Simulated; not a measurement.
**One structure in several materials: (100) film, 5 layers, bare**

These are PBE (plane waves to 420 eV, PAW) values and carry that method's errors.

Model cells with vacuum, each cut from its own PBE crystal and relaxed in the symmetry of the start; in-plane lattice held, smallest surface cell. Spin was allowed only where a name says so.

No spin-orbit coupling.

| material | work function (eV) |
|---|---|
| Al (fcc) | 4.27 |
| Pd (fcc) | 5.09 |
| Ir (fcc) | … |
| Pt (fcc) | 5.67 |
| Cu (fcc) | 4.46 |
| Ag (fcc) | … |
| Rh (fcc) | 5.09 |
| Ca (fcc) | 2.76 |
| Au (fcc) | 5.04 |

### Question
Complete the blanks.

### Answer

- Ir (fcc), work function (eV): 5.55
- Ag (fcc), work function (eV): 4.23
